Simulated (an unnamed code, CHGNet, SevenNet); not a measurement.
TiGe₂ (Fddd, No. 70, 6 atoms in the cell; start mp-567889): enthalpy of formation by level of theory

No measured value is used here.

```
level (code)     value (eV/atom)
---------------  ---------------
CHGNet-r²SCAN             -0.484
SevenNet-0                -0.470
SevenNet-l3i5             -0.443
LDA (unnamed code)                 [?]
PBE-D4 (unnamed code)           -0.511
```

Complete the blanks.


- LDA (unnamed code), value (eV/atom): -0.532

CHGNet-r²SCAN, SevenNet-0, SevenNet-l3i5, LDA, PBE-D4: the relaxation could not lower the start's symmetry, so the cell can be a saddle point above a distorted one. Each level is taken at its own relaxed cell. The unnamed code's density-functional and Hartree–Fock values are scalar-relativistic unless marked +SOC, with PAW data made under PBE.

Machine-learned potentials (CHGNet-r²SCAN, SevenNet-0, SevenNet-l3i5) are trained on DFT data: a solid inside that data is no test of them.

A start named mp-… is a Materials Project structure, which need not be a measured phase.
